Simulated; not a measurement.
ZrAl₃ (I4/mmm, No. 139) was calculated with r²SCAN+rVV10 (PAW).

Run with plane-wave cutoff 560 eV, 20×20×20 k mesh, Fermi–Dirac smearing 0.05 eV, scalar-relativistic PAW data made under PBE.

Properties against volume:

Shape and atoms are relaxed at each volume.

| V (Å³/atom) | P (GPa) | c (Å) | a (Å) |
|---|---|---|---|
| 16.460 | 4.94 | 16.941 | 3.943 |
| 16.803 | 2.35 | 17.068 | 3.969 |
| 17.146 | 0.01 | 17.194 | 3.994 |
| 17.489 | -2.12 | 17.315 | 4.020 |
| 17.832 | -4.04 | 17.438 | 4.045 |
